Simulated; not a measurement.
# How the band gap of MgCdO2 (model structure, started from the ScAlN2 type, P3m1, No. 156, 4 atoms in the cell) moves with the method

No measured value is used here.

```csv
level (code),value (eV),cell (Å³/atom)
LDA,0.80,13.44
PBE,…,14.48
PBEsol,0.77,13.96
PBEsol+SOC,0.76 (direct),13.96
r²SCAN+SOC,…,13.96
dielectric-dependent PBEsol hybrid,2.54,13.96
HSE06,2.25,13.96
```

Q: What belongs in the gaps?

A: 
- PBE, value (eV): 0.84
- r²SCAN+SOC, value (eV): 1.27 (direct)

Computed values are for a static lattice. Levels without +SOC have no spin–orbit coupling; where heavier elements are present it shifts gaps, mostly down, and can invert bands.  The dielectric-dependent PBEsol hybrid took an exact-exchange fraction of 0.215 (1/ε∞ as computed). Dielectric-dependent PBEsol hybrid, HSE06: the gap is read on the k mesh or supercell of the run alone and can be too large. Values are at the PBEsol cell; LDA at the level's own relaxed cell; PBE at the level's own equilibrium cell; PBEsol at the level's own equilibrium cell. Cutoffs and k meshes differ between the levels. The program's density-functional and Hartree–Fock values are scalar-relativistic unless marked +SOC, with PAW data made under PBE.

A model structure was made by putting elements into a prototype or built by hand; it is no filed structure, need not be a known phase, and can be a saddle point held by its symmetry.
